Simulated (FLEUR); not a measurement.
**FLEUR run on a sheet of TiS2 (3 atoms in the cell): self-consistent single point**

Computed with PBE, all-electron FLAPW (FLEUR, film geometry), scalar-relativistic valence run with FLEUR.

Input as run:

Input of the input generator:

```
TiS2 FLAPW
&input film=t /
6.4699472637 -0.0000003179 0.0000000000
-3.2349733565 5.6031388505 0.0000000000
0.0000000000 0.0000000000 14.2901084627 11.2901084627
1.0
1.0 1.0 1.0

3
22 -0.0024640000 -0.0042700000 0.1070276990
16 0.3338010000 0.6606080000 2.6450542313
16 0.6686630000 0.3436630000 -2.6450542313

&comp jspins=1 /
&kpt div1=8 div2=8 div3=1 gamma=t /
&end /
```

```xml
<?xml version="1.0" encoding="UTF-8" standalone="no"?>
<fleurInput fleurInputVersion="0.39">
   <comment>
      TiS2 FLAPW                                                                                          
   </comment>
   <calculationSetup>
      <cutoffs Kmax="4.1" Gmax="16.4" GmaxXC="16.4" numbands="0"/>
      <scfLoop itmax="80" minDistance="0.00001" maxIterBroyd="40" imix="Anderson" alpha="0.05" precondParam="0.8" spinf="2.0"/>
      <coreElectrons ctail="T" frcor="F" kcrel="0" coretail_lmax="0"/>
      <xcFunctional name="pbe" relativisticCorrections="F"/>
      <magnetism jspins="1"/>
      <soc l_soc="F" theta="0.0" phi="0.0" spav="F"/>
      <expertModes spex="0" secvar="F"/>
      <geometryOptimization l_f="T" forcealpha="1.0" forcemix="BFGS" epsdisp="0.00001" epsforce="0.00001"/>
      <ldaU l_linMix="F" mixParam="0.05" spinf="1.0"/>
   </calculationSetup>
   <cell>
      <bzIntegration valenceElectrons="24.0" mode="gauss" fermiSmearingEnergy="0.00499791">
         <kPointListSelection listName="default-1"/>
         <!-- k-points included here -->
         <xi:include xmlns:xi="http://www.w3.org/2001/XInclude" href="kpts.xml"> </xi:include>
      </bzIntegration>
      <!-- symmetry operations included here -->
      <xi:include xmlns:xi="http://www.w3.org/2001/XInclude" href="sym.xml"> </xi:include>
      <filmLattice scale="1.0" dVac="8.8700" dTilda="11.3700">
         <bravaisMatrixFilm>
            <row-1>    6.4699472637000000    -0.0000003179000000</row-1>
            <row-2>   -3.2349733564999998     5.6031388504999997</row-2>
         </bravaisMatrixFilm>
         <vacuumEnergyParameters vacuum="1" spinUp="-.25" spinDown="-.25"/>
         <vacuumEnergyParameters vacuum="2" spinUp="-.25" spinDown="-.25"/>
      </filmLattice>
   </cell>
   <atomSpecies>
      <species name="Titanium (Ti)" element="Ti" atomicNumber="22">
         <mtSphere radius="2.48" gridPoints="857" logIncrement="0.014"/>
         <atomicCutoffs lmax="10" lnonsphr="8"/>
         <electronConfig flipSpins="F">
            <coreConfig>(1s1/2) (2s1/2) (2p1/2) (2p3/2)</coreConfig>
            <valenceConfig>(3s1/2) (3p1/2) (3p3/2) (4s1/2) (3d3/2) (3d5/2)</valenceConfig>
            <stateOccupation state="(3d3/2)" spinUp="0.4" spinDown="0.4"/>
            <stateOccupation state="(3d5/2)" spinUp="0.6" spinDown="0.6"/>
         </electronConfig>
         <energyParameters s="4" p="4" d="3" f="4"/>
         <lo type="SCLO" l="0" n="3" eDeriv="0"/>
         <lo type="SCLO" l="1" n="3" eDeriv="0"/>
      </species>
      <species name="Sulfur (S)" element="S" atomicNumber="16">
         <mtSphere radius="1.62" gridPoints="559" logIncrement="0.02"/>
         <atomicCutoffs lmax="6" lnonsphr="4"/>
         <electronConfig flipSpins="F">
            <coreConfig>(1s1/2) (2s1/2) (2p1/2) (2p3/2)</coreConfig>
            <valenceConfig>(3s1/2) (3p1/2) (3p3/2)</valenceConfig>
            <stateOccupation state="(3p1/2)" spinUp="0.6666666666667" spinDown="0.6666666666667"/>
            <stateOccupation state="(3p3/2)" spinUp="1.3333333333333" spinDown="1.3333333333333"/>
         </electronConfig>
         <energyParameters s="3" p="3" d="3" f="4"/>
      </species>
   </atomSpecies>
   <atomGroups>
      <atomGroup species="Titanium (Ti)">
         <filmPos label="                   1">-.0024640000 -.0042700000 .1070276990</filmPos>
         <force calculate="T" relaxXYZ="TTT"/>
      </atomGroup>
      <atomGroup species="Sulfur (S)">
         <filmPos label="                   2">.3338010000 -.3393920000 2.6450542313</filmPos>
         <force calculate="T" relaxXYZ="TTT"/>
      </atomGroup>
      <atomGroup species="Sulfur (S)">
         <filmPos label="                   3">-.3313370000 .3436630000 -2.6450542313</filmPos>
         <force calculate="T" relaxXYZ="TTT"/>
      </atomGroup>
   </atomGroups>
   <output dos="F" band="F" slice="F">
      <checks vchk="F" cdinf="F"/>
      <bandDOS minEnergy="-.5*Htr" maxEnergy="0.5*Htr" sigma="0.015" storeEVData="T"/>
      <vacuumDOS vacdos="F" integ="F" star="F" nstars="0" locx1="0.0" locy1="0.0" locx2="0.0" locy2="0.0" nstm="0" tworkf="0.0"/>
      <unfoldingBand unfoldBand="F" supercellX="1" supercellY="1" supercellZ="1"/>
      <plotting iplot="0" polar="F">
         <plot TwoD="T" vec1="  1.0  0.0  0.0" vec2="  0.0  1.0  0.0" vec3="  0.0  0.0  1.0" zero="  0.0  0.0 -0.5" file="plot"/>
      </plotting>
      <chargeDensitySlicing numkpt="0" minEigenval="0.0" maxEigenval="0.0" nnne="0" pallst="F"/>
      <specialOutput eonly="F"/>
      <magneticCircularDichroism mcd="F" energyLo="-10.0" energyUp="0.0"/>
   </output>
  <!-- We include the file relax.xml here to enable relaxations (see documentation) -->
  <xi:include xmlns:xi="http://www.w3.org/2001/XInclude" href="relax.xml"> <xi:fallback/> </xi:include>
</fleurInput>
```

Output, abridged:

```
      Welcome to FLEUR        (www.flapw.de)
      MaX-Release 8.1          (www.max-centre.eu)

 ========== k-point set info ==========
 Selected k-point list: default-1
 k-point list type: mesh
 8 x 8 x 1
 Number of k points: 34

 ------------Calculation Setup---------------------------
           1           2          17          34
 Number of basis functions:          531
 Iteration:     1   Distance:      13.49784791 me/bohr^3
 Iteration:     2   Distance:      12.02822235 me/bohr^3
 Iteration:     3   Distance:       6.54356316 me/bohr^3
 Iteration:     4   Distance:       8.82211080 me/bohr^3
 Iteration:     5   Distance:       2.55943494 me/bohr^3
 Iteration:     6   Distance:       0.99314974 me/bohr^3
   [... 29 lines left out ...]
 Iteration:    36   Distance:       0.00001725 me/bohr^3
 Iteration:    37   Distance:       0.00005149 me/bohr^3
 Iteration:    38   Distance:       0.00004109 me/bohr^3
 Iteration:    39   Distance:       0.00002831 me/bohr^3
 Iteration:    40   Distance:       0.00000580 me/bohr^3
 Reset of history
 Run finished successfully
 Stop message:
   Structural relaxation: new displacements generated

[file out, last iteration]
             iter=     41
          p o t e n t i a l   g e n e r a t o r
[...]
          integral of pseudo charge density inside the slab=       -0.790760   0.000000
     coulomb potential in the interstitial region:
          density-coulomb potential integrals
          vacuum :                            -0.0590598441
          total density-coulomb potenti    -2511.5396656999
 ifftd2,vacuum%nmz=   2601    250
 9990nmzxy=  100
 9992nmzdiff=  153
 9992nmzdiff=  153
          density-effective potential integrals for spin  1
          vacuum :                            -0.2664611733
          total density-effective poten   -2.6324776090E+03
          charge density-energy density integrals
          vacuum :                            -0.1771166694
          total charge density-energy d   -9.3463971394E+01
 Updated energy parameters for spin:           1
  Atom    1 4s branch from -2.31 to  1.44 htr. ; e_l = -0.3337
  Atom    1 4p branch from -1.41 to  1.92 htr. ; e_l = -0.2223
  Atom    1 3d branch from -9.99 to -0.01 htr. ; e_l = -0.2233
  Atom    1 4f branch from -9.99 to  2.38 htr. ; e_l =  0.0626
  Atom    1 3s branch from-19.77 to -2.31 htr. ; e_l(l -2.3297
  Atom    1 3p branch from-16.36 to -1.41 htr. ; e_l(l -1.4561
  Atom    2 3s branch from -7.75 to  1.50 htr. ; e_l = -0.9539
  Atom    2 3p branch from -5.71 to  2.07 htr. ; e_l = -0.7516
  Atom    2 3d branch from -9.99 to  2.40 htr. ; e_l = -0.5577
  Atom    2 4f branch from -9.99 to  6.28 htr. ; e_l = -0.3946
  Atom    3 3s branch from -7.74 to  1.51 htr. ; e_l = -0.9413
  Atom    3 3p branch from -5.71 to  2.08 htr. ; e_l = -0.7386
  Atom    3 3d branch from -9.99 to  2.41 htr. ; e_l = -0.5444
  Atom    3 4f branch from -9.99 to  6.29 htr. ; e_l = -0.3814
[...]
 fermi energy and band-weighting factors:
at   0.00000   0.00000   0.00000   k-weight:    0.015625
   19 eigenvalues :
   -2.330068   -1.456654   -1.454922   -1.454701   -0.708297   -0.660010   -0.377458   -0.316655
   [... lines left out ...]
          first approx. to ef    (T=0)  :  -0.209388 htr   (energy of the highest occ. eigenvalue)
          total moment                 =     0.00000
 Direct bandgap for spin            1 :    1.5199625594174593E-002  Htr
   [... lines left out ...]
          zc=    54.000000     qfix=    1.000000
     t o t a l  e n e r g y
          sum of eigenvalues =              -968.5296035558
          density-coulomb potential int    -2511.5396656999
          density-effective potential i    -2632.4776089613
          charge density-ex.-corr.energ      -93.4639713938
          el.-nucl. inter. diff. m.t.       1011.5651892450
          Madelung term for atom type:        -3.3215717369
          el.-nucl. inter. diff. m.t.        464.0848783322
          Madelung term for atom type:       -11.9862332426
          el.-nucl. inter. diff. m.t.        463.9139282777
          Madelung term for atom type:       -12.1942995982
 ---->    total energy=                    -1652.3518992709 htr
 ---->    (input%tkb*entropy) TS=              0.0000000000 htr
 ---->    free energy=                     -1652.3518992709 htr
      extrapolation for T->0
 ---->    total electron energy=           -1652.3518992709 htr
 ***** TOTAL FORCES ON ATOMS *****
 TOTAL FORCE FOR ATOM TYPE=  1  X= -0.002   Y= -0.024   Z=  0.107
                       FX_TOT= 0.000496 FY_TOT=-0.000316 FZ_TOT=-0.015191
 TOTAL FORCE FOR ATOM TYPE=  2  X=  3.258   Y= -1.902   Z=  2.645
                       FX_TOT=-0.001736 FY_TOT= 0.003052 FZ_TOT= 0.011045
 TOTAL FORCE FOR ATOM TYPE=  3  X= -3.255   Y=  1.926   Z= -2.645
                       FX_TOT= 0.001236 FY_TOT=-0.002742 FZ_TOT= 0.004286
```

The run converged in 40 iterations. FLEUR gives forces in its relaxation mode, with a further iteration, so its stop message speaks of a relaxation. With `mode="gauss"` FLEUR prints TS = 0 whatever the occupations, so the totals labelled free energy and T->0 are the internal energy.

The starting cell was generated: these elements placed on a structure prototype, without a prior relaxation; it need not be a known phase or ordering of this composition. Its atoms were displaced at random. Spin polarisation is off, so a magnetic state, if there is one, cannot be reached. Values depend on the basis (sphere radii, cutoffs, local orbitals), which need not be converged. The log's line on a gap gives a spacing of levels on this mesh, which the program prints for metals too.

Cost on one core of a shared machine: roughly 5 min.
